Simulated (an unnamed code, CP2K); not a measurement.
An unnamed-code input for a self-consistent single point of Zr₄Al₃ (P6/mmm, 7 atoms in the cell) (DFT, LDA (PW92), plane waves, PAW files made with PBE):

Unnamed-code input:
```yaml
# Zr4Al3
crystal:
  lattice:
    - [5.35968600, 0.00000000, 0.00000000]
    - [-2.67984200, 4.64162400, 0.00000000]
    - [0.00000000, 0.00000000, 5.32051800]
  atoms:
    - { symbol: Zr, position: [0.00000000, 0.00000000, 0.26033000] }
    - { symbol: Zr, position: [0.00000000, 0.00000000, 0.73967000] }
    - { symbol: Zr, position: [0.33333300, 0.66666700, 0.50000000] }
    - { symbol: Zr, position: [0.66666700, 0.33333300, 0.50000000] }
    - { symbol: Al, position: [0.00000000, 0.50000000, 0.00000000] }
    - { symbol: Al, position: [0.50000000, 0.00000000, 0.00000000] }
    - { symbol: Al, position: [0.50000000, 0.50000000, 0.00000000] }
basis:
  ecutwfc: 420.0 eV
kpoints:
  mp_grid: { grid: [5, 5, 4] }
hamiltonian:
  xc: lda
  pseudopotentials: { paw: { folder: ./paw }, kind: paw }
scf:
  occupations: { method: fermi_dirac, width: 0.1 eV }
output:
  forces: true
  eigenvalues: true
  stress: true
```

Task: Give the CP2K input for the same structure, mesh, smearing and functional.

Result: One input that does it (others would too):

```
&GLOBAL
  PROJECT bulk
  RUN_TYPE ENERGY_FORCE
  PRINT_LEVEL LOW
&END GLOBAL
&FORCE_EVAL
  METHOD Quickstep
  STRESS_TENSOR ANALYTICAL
  &DFT
    BASIS_SET_FILE_NAME BASIS_MOLOPT
    POTENTIAL_FILE_NAME GTH_POTENTIALS
    &QS
      METHOD GPW
      EPS_DEFAULT 1E-10
    &END QS
    &MGRID
      CUTOFF 500
      REL_CUTOFF 50
      NGRIDS 5
    &END MGRID
    &SCF
      SCF_GUESS ATOMIC
      EPS_SCF 1E-7
      MAX_SCF 100
      ADDED_MOS 10
      &DIAGONALIZATION
        ALGORITHM STANDARD
      &END DIAGONALIZATION
      &MIXING
        METHOD BROYDEN_MIXING
        ALPHA 0.2
        NBUFFER 12
      &END MIXING
      &SMEAR ON
        METHOD FERMI_DIRAC
        ELECTRONIC_TEMPERATURE [K] 1160.45
      &END SMEAR
    &END SCF
    &KPOINTS
      SCHEME MONKHORST-PACK 5 5 4
      GAMMA_CENTERED T
    &END KPOINTS
    &XC
      &XC_FUNCTIONAL PADE
      &END XC_FUNCTIONAL
    &END XC
    &PRINT
      &MO
        EIGENVALUES T
        OCCUPATION_NUMBERS T
        NDIGITS 8
        FILENAME mo
        &EACH
          QS_SCF 0
        &END EACH
        ADD_LAST NUMERIC
      &END MO
      &MULLIKEN OFF
      &END MULLIKEN
    &END PRINT
  &END DFT
  &SUBSYS
    &CELL
      A 5.35968600 0.00000000 0.00000000
      B -2.67984200 4.64162400 0.00000000
      C 0.00000000 0.00000000 5.32051800
      PERIODIC XYZ
    &END CELL
    &COORD
      SCALED
      Zr       0.00000000     0.00000000     0.26033000
      Zr       0.00000000     0.00000000     0.73967000
      Zr       0.33333300     0.66666700     0.50000000
      Zr       0.66666700     0.33333300     0.50000000
      Al       0.00000000     0.50000000     0.00000000
      Al       0.50000000     0.00000000     0.00000000
      Al       0.50000000     0.50000000     0.00000000
    &END COORD
    &KIND Zr
      BASIS_SET DZVP-MOLOPT-SR-GTH-q12
      POTENTIAL GTH-PADE-q12
    &END KIND
    &KIND Al
      BASIS_SET DZVP-MOLOPT-SR-GTH-q3
      POTENTIAL GTH-PADE-q3
    &END KIND
  &END SUBSYS
  &PRINT
    &FORCES ON
    &END FORCES
    &STRESS_TENSOR ON
    &END STRESS_TENSOR
  &END PRINT
&END FORCE_EVAL
```

Basis, cutoffs, solver keys and any potentials are the target program's own. This input uses DFT LDA (Pade form), GPW, DZVP-MOLOPT-SR-GTH basis, GTH-PADE potentials (GTH_POTENTIALS). LDA parametrisations can differ slightly between programs.

The starting cell comes from a database of computed structures (which also holds hypothetical and non-ambient phases and stackings), without a prior relaxation at this level. Its lattice was rescaled by a random factor within 2.5 % of one. For this run, on top of that: lattice scaled by 0.98.
